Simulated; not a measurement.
Cell of (AlP)6/(GaP)6 zinc blende (001) superlattice on GaAs, relaxed at this level with a, b, angles of the cell held:

```xyz
24
Lattice="4.0642 0.0000 0.0000 0.0000 4.0642 0.0000 0.0000 0.0000 31.6714" Properties=species:S:1:pos:R:3 pbc="T T T"
Al     0.0000     0.0000     0.0227
P      2.0321     0.0000     1.3360
Al     2.0321     2.0321     2.6511
P      0.0000     2.0321     3.9668
Al     0.0000     0.0000     5.2824
P      2.0321     0.0000     6.5982
Al     2.0321     2.0321     7.9140
P      0.0000     2.0321     9.2296
Al     0.0000     0.0000    10.5453
P      2.0321     0.0000    11.8604
Al     2.0321     2.0321    13.1738
P      0.0000     2.0321    14.4824
Ga     0.0000     0.0000    15.8132
P      2.0321     0.0000    17.1392
Ga     2.0321     2.0321    18.4629
P      0.0000     2.0321    19.7866
Ga     0.0000     0.0000    21.1103
P      2.0321     0.0000    22.4339
Ga     2.0321     2.0321    23.7575
P      0.0000     2.0321    25.0813
Ga     0.0000     0.0000    26.4050
P      2.0321     0.0000    27.7287
Ga     2.0321     2.0321    29.0546
P      0.0000     2.0321    30.3855
```

All values below come from PBE (plane waves to 420 eV, PAW). No spin–orbit coupling. Its k-point mesh 6×6×1, Fermi–Dirac width 0.01 eV.

**Question.** Give the plane-averaged electrostatic potential energy of an electron along the normal (the smooth PAW potential), about its mean over the cell.

**Answer.** 
| z (Å) | V (eV) |
|---|---|
| 0.000 | 1.84 |
| 0.587 | 0.84 |
| 1.026 | -1.51 |
| 1.613 | -1.68 |
| 2.199 | 1.21 |
| 2.639 | 1.85 |
| 3.226 | 0.81 |
| 3.812 | -2.18 |
| 4.252 | -1.63 |
| 4.839 | 1.24 |
| 5.279 | 1.85 |
| 5.865 | 0.77 |
| 6.452 | -2.20 |
| 6.891 | -1.59 |
| 7.478 | 1.26 |
| 8.064 | 1.77 |
| 8.504 | 0.74 |
| 9.091 | -2.22 |
| 9.677 | -0.72 |
| 10.117 | 1.28 |
| 10.704 | 1.76 |
| 11.290 | -0.02 |
| 11.730 | -2.25 |
| 12.317 | -0.67 |
| 12.757 | 1.30 |
| 13.343 | 1.74 |
| 13.930 | -0.13 |
| 14.369 | -2.22 |
| 14.956 | -0.35 |
| 15.542 | 1.05 |
| 15.982 | 1.02 |
| 16.569 | 0.13 |
| 17.155 | -2.23 |
| 17.595 | -0.48 |
| 18.182 | 1.02 |
| 18.768 | 1.02 |
| 19.208 | 0.15 |
| 19.795 | -2.23 |
| 20.235 | -0.52 |
| 20.821 | 1.02 |
| 21.408 | 1.02 |
| 21.847 | 0.19 |
| 22.434 | -2.23 |
| 23.020 | 0.19 |
| 23.460 | 1.02 |
| 24.047 | 1.02 |
| 24.633 | -0.52 |
| 25.073 | -2.23 |
| 25.660 | 0.15 |
| 26.246 | 1.02 |
| 26.686 | 1.02 |
| 27.273 | -0.48 |
| 27.713 | -2.23 |
| 28.299 | 0.13 |
| 28.886 | 1.02 |
| 29.325 | 1.05 |
| 29.912 | -0.35 |
| 30.498 | -2.22 |
| 30.938 | -0.13 |
| 31.525 | 1.74 |
